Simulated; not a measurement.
ZnSiP2: biaxial strain +3.25 %, plane normal [001], relaxed out of plane

Start from ZnSiP₂ in the chalcopyrite structure (space group I-42d, No. 122; a = 5.353 Å, c = 10.446 Å). Axes: x, y, z lie along a, b, c of the conventional cell.

Perturbation: biaxial strain +3.25 %, plane normal [001], relaxed out of plane (Cartesian); in-plane vectors clamped, the third vector and the atoms free.

Calculations: PBEsol, PAW, 420 eV (without spin-orbit coupling), earlier PAW set. Settings: 9×9×9 k-points, 0.05 eV Fermi–Dirac smearing.

```json
[
 {"quantity": "volume per atom", "base": "18.71 Å³", "changed": "19.29 Å³", "shift": "+0.588 Å³"},
 {"quantity": "shortest interatomic distance", "base": "2.255 Å", "changed": "2.272 Å", "shift": "+0.017 Å"},
 {"quantity": "energy relative to the base (free energy F)", "base": "0 meV/atom", "changed": "+16 meV/atom", "shift": "+16 meV/atom"},
 {"quantity": "pressure (mean of the normal stresses, compression positive)", "base": "0.00 GPa", "changed": "-2.72 GPa", "shift": "-2.72 GPa"},
 {"quantity": "band gap", "base": "1.16 eV", "changed": "0.83 eV", "shift": "-0.33 eV"},
 {"quantity": "gap character", "base": "direct at Γ", "changed": "direct at Γ", "shift": "–"},
 {"quantity": "width of the top valence band", "base": "1.30 eV", "changed": "1.38 eV", "shift": "+0.08 eV"},
 {"quantity": "hole mass", "base": "0.16 mₑ along c, 0.37 mₑ across (at Γ)", "changed": "0.16 mₑ out of plane, 0.37 mₑ in plane (at Γ)", "shift": "–"},
 {"quantity": "valence-band top at Γ (three highest levels, from the VBM)", "base": "0.00, -0.12, -0.12 eV", "changed": "0.00, -0.39, -0.39 eV", "shift": "–"},
 {"quantity": "out-of-plane strain", "base": "–", "changed": "-3.25 %", "shift": "–"},
 {"quantity": "ratio −ε⊥/ε∥", "base": "–", "changed": "1.00", "shift": "–"},
 {"quantity": "mean in-plane stress (compression positive)", "base": "–", "changed": "-4.1 GPa", "shift": "–"}
]
```

Final structure (turned so that z lies along the plane normal):

```
ZnSiP2
1.0
    5.52685     0.00000     0.00000
    0.00000     5.52685     0.00000
    2.76343    -2.76343     5.05324
Zn Si P
2 2 4
Direct
  0.25000   0.25000   0.50000
  0.00000   0.00000   0.00000
  0.75000   0.75000   0.50000
  0.50000   0.50000   0.00000
  0.39218   0.62500   0.75000
  0.85782   0.12500   0.75000
  0.12500   0.39218   0.25000
  0.62500   0.85782   0.25000
```

Effective masses come from finite differences of ±0.01 Å⁻¹. No phonon test of stability was made.
